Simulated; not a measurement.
Response to strain in SnS

Consider SnS in the GeS type structure (space group Pnma, No. 62; a = 11.1550 Å, b = 3.9998 Å, c = 4.2614 Å). Axes: x, y, z lie along a, b, c of the conventional cell.

Strains are applied to the cell and any free atomic positions relax; under biaxial strain the out-of-plane vector relaxes too; under stress the whole cell relaxes.

Levels (PAW): PBE-D3(BJ) (420 eV, no spin-orbit coupling); r2SCAN (500 eV, no SOC); HSE06 (420 eV, scalar-relativistic without spin-orbit coupling); PBE+SOC (420 eV, noncollinear with spin-orbit coupling).

Band gaps by level, all at the geometries relaxed with PBE-D3(BJ):

| case | PBE-D3(BJ) | r2SCAN | HSE06 | PBE+SOC |
|---|---|---|---|---|
| base | 0.70 eV | 0.87 eV | 1.03 eV | 0.68 eV |
| biaxial strain +2.20 %, plane normal [001], relaxed out of plane | 0.67 eV | 0.79 eV | 1.04 eV | 0.65 eV |
| isotropic strain +1.09 % | 0.87 eV | 1.07 eV | 1.24 eV | 0.85 eV |
| uniaxial stress, 2 GPa tension along x | 0.37 eV | 0.47 eV | 0.72 eV | 0.35 eV |

Single points use the geometry relaxed with PBE-D3(BJ). HSE06 was sampled on its mesh, a few special points and the semilocal edge points, so its gap is an upper bound. Differences between runs with and without spin-orbit coupling are approximate. Stability under load was not tested beyond the relaxation.
